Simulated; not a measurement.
Step 1 of the relaxation of H interstitial in alpha cristobalite, charge +1: positions (Å) and forces (eV/Å). Method: PBE, PAW (plane waves to 420 eV). 2×2×2 shifted k-points, no spin polarisation. The relaxation began from host sites, with small random moves. Other starts of this defect can end lower.

```
97
Lattice="10.1661 0.0000 0.0000 0.0000 10.1661 0.0000 0.0000 0.0000 14.1976" Properties=species:S:1:pos:R:3:forces:R:3 pbc="T T T"
Si     1.0871     4.0138     1.7353   -1.7701    1.3299    0.6895
Si     1.5003     1.4998    -0.0032   -0.2662   -0.6347   -0.3289
Si     3.6296     3.6136     3.5129   -1.4314   -2.8774    0.4326
Si     4.0356     1.0553     5.3197   -0.1267    0.1630   -0.4298
O      0.4580     1.2355     5.8051    3.6930    0.7226    2.3434
O      1.2242     0.4804     1.2296   -0.0696   -0.1024    0.1431
O      1.3205     3.0221     0.5314    0.3700   -0.6296   -0.8985
O      2.0457     3.7111     3.0054    1.0121    0.1146    1.1076
O      3.0296     1.3739     6.5701   -0.6055   -0.1802    0.0349
O      3.8016     2.0559     4.0386   -0.1447    0.4380    0.2224
O      3.8426     4.5610     4.7513    0.2264    1.7329    1.6753
O      4.6088     3.8585     2.3209    0.7476    0.4532   -1.4213
Si     1.0452     4.0380     8.9334    0.2107    0.6410   -2.0372
Si     1.4998     1.4969     7.1585    0.6108   -1.4755   -3.5040
Si     3.5877     3.5918    10.6398    0.8849   -0.1082    0.6869
Si     4.0442     1.0463    12.4254   -0.5513    0.2321   -0.1929
O      0.4729     1.2326    12.9553    0.1075    0.0814    0.1651
O      1.2221     0.4834     8.3328   -0.2118   -0.5721    0.7460
O      1.2985     2.9886     7.5865   -0.6596    3.3345    1.7419
O      2.0721     3.7694    10.1167   -0.1932   -0.2954    0.1048
O      3.0167     1.3166    13.6691    0.3286    0.0178   -0.2635
O      3.7696     2.0718    11.1795   -0.0488   -0.1968    0.1581
O      3.8493     4.6064    11.8813   -0.0707    0.1008    0.0183
O      4.6114     3.8633     9.4161    0.0627    0.0327   -0.1896
Si     1.0405     9.1173     1.7691    0.2115    0.1056    0.1291
Si     1.4858     6.5789    -0.0029    0.2320   -0.0061    0.1253
Si     3.5802     8.6720     3.5474    0.4621    0.3386    0.0086
Si     4.0740     6.0877     5.3067   -1.9576    1.5449    0.4465
O      0.4365     6.2726     5.8344    2.1392   -0.0522    0.9904
O      1.2294     5.5570     1.2453    0.2598   -0.0275   -0.1095
O      1.3142     8.1030     0.5289   -0.0747    0.0679    0.1402
O      2.0620     8.8509     3.0202   -0.3870    0.0649   -0.3311
O      2.9652     6.4259     6.5495    1.0128   -0.6970   -1.3119
O      3.7641     7.1517     4.0790    0.2662   -1.0387    0.6394
O      3.8544     9.6977     4.7908   -0.1603   -0.1747   -0.0784
O      4.6145     8.9351     2.3128   -0.1506    0.0368    0.1064
Si     1.0491     9.1275     8.8726    0.0241   -0.6052    0.6533
Si     1.4383     6.5960     7.0875    1.4267   -0.7608    0.8066
Si     3.5841     8.6789    10.6451    0.6134   -0.4661    0.3629
Si     4.0282     6.1351    12.4249    0.0292   -0.2581    0.0680
O      0.4835     6.3059    12.9566   -0.3573   -0.1259   -0.2213
O      1.2664     5.5762     8.3767   -0.4095   -0.4586   -0.5520
O      1.3078     8.0978     7.6395   -0.3605    0.5403   -0.0598
O      2.0720     8.8535    10.1163   -0.6988    0.1853   -0.5990
O      3.0093     6.4028    13.6594    0.0245   -0.0543    0.0634
O      3.7714     7.1442    11.1923   -0.1552    0.6264   -0.4460
O      3.8518     9.6962    11.8815    0.0006   -0.0314    0.0055
O      4.6031     8.9466     9.4060   -0.0124   -0.0337   -0.0015
Si     6.1276     4.0273     1.7764    0.7961    0.7834   -0.2295
Si     6.5738     1.4978     0.0075    0.0445   -0.0692   -0.4753
Si     8.6993     3.5538     3.5896   -0.8845    3.5596   -3.1704
Si     9.1569     1.0834     5.3532   -3.1849   -1.6464   -2.1705
O      5.5508     1.2263     5.8577    0.4777    0.1101    0.3093
O      6.3130     0.4838     1.2368   -0.0773   -0.1592    0.1888
O      6.4024     3.0252     0.5402   -0.0882   -0.1327   -0.0601
O      7.1447     3.7698     3.0196    0.7716   -0.1249    0.3417
O      8.0959     1.3095     6.5567    0.4269    0.2091   -0.1315
O      8.8787     2.1133     4.0638    0.4961   -3.6510    2.1687
O      8.9159     4.6588     4.7681    0.5758   -0.6286    0.3856
O      9.7451     3.8673     2.3342   -0.7011   -0.2315    0.6732
Si     6.1377     4.0303     8.8737   -0.2968    0.1211    0.0657
Si     6.5816     1.4865     7.0969   -0.6549    0.2193   -0.0035
Si     8.6638     3.5916    10.6457    0.2161   -0.3996    0.3970
Si     9.1137     1.0436    12.4165   -0.0100    0.0689    0.4060
O      5.5522     1.2310    12.9574    0.4820    0.1118    0.3502
O      6.3150     0.4821     8.3378   -0.0160   -0.4502    0.1460
O      6.3900     3.0181     7.6381    0.1645   -0.3029   -0.2563
O      7.1571     3.7700    10.1087   -0.2400    0.0311   -0.1508
O      8.0920     1.3140    13.6576    0.1088    0.0096   -0.1165
O      8.8589     2.0659    11.1885   -0.0669    0.3480   -0.3886
O      8.9416     4.5992    11.8815    0.0812    0.1455   -0.0023
O      9.6948     3.8614     9.4043   -0.4201   -0.1899    0.1422
Si     6.1352     9.1228     1.7682   -0.0862   -0.1646    0.1576
Si     6.5755     6.5685    -0.0019    0.1707    0.3786   -0.3372
Si     8.6698     8.6677     3.5418   -0.1495    0.5303    0.2154
Si     9.1104     6.1877     5.3401   -1.7557   -0.6659   -1.2985
O      5.5579     6.3147     5.8683    0.1947   -0.2988   -0.0673
O      6.3118     5.5663     1.2331   -0.2196   -0.7938    0.5120
O      6.4061     8.0955     0.5393    0.0089    0.0477   -0.0159
O      7.1468     8.8553     3.0192   -0.0890   -0.0459   -0.1616
O      8.0988     6.3988     6.5525   -0.2791    0.1664    0.5720
O      8.8593     7.1485     4.0860   -0.0812    0.2902   -0.2296
O      8.9334     9.6874     4.7817    0.1954    1.1305    0.4382
O      9.6878     8.9361     2.3196    0.2619    0.0233   -0.3324
Si     6.1302     9.1106     8.8775    0.0409    0.3471   -0.1297
Si     6.5823     6.5764     7.1061   -0.2164    0.0581    0.1942
Si     8.6808     8.6716    10.6462   -0.3745   -0.0354    0.0482
Si     9.1198     6.1252    12.4157    0.0669    0.1347    0.2964
O      5.5501     6.3082    12.9587    0.1823   -0.0200    0.1340
O      6.3091     5.5545     8.3282    0.0690   -0.1036    0.0623
O      6.4003     8.0920     7.6335   -0.0051    0.2165    0.0981
O      7.1502     8.8415    10.1098    0.1437   -0.0078   -0.0263
O      8.1055     6.4034    13.6543   -0.1331   -0.0904    0.0081
O      8.8482     7.1545    11.1922    0.1003   -0.0936   -0.1555
O      8.9331     9.6910    11.8802    0.0867   -0.0001   -0.0025
O      9.6966     8.9390     9.4047    0.0474    0.0849   -0.0642
H      1.1338     3.9940     5.2795   -0.2627    0.1383   -0.1741
```

The cell's energy here lies 5.39 eV above the relaxed end, reached after 20 steps.
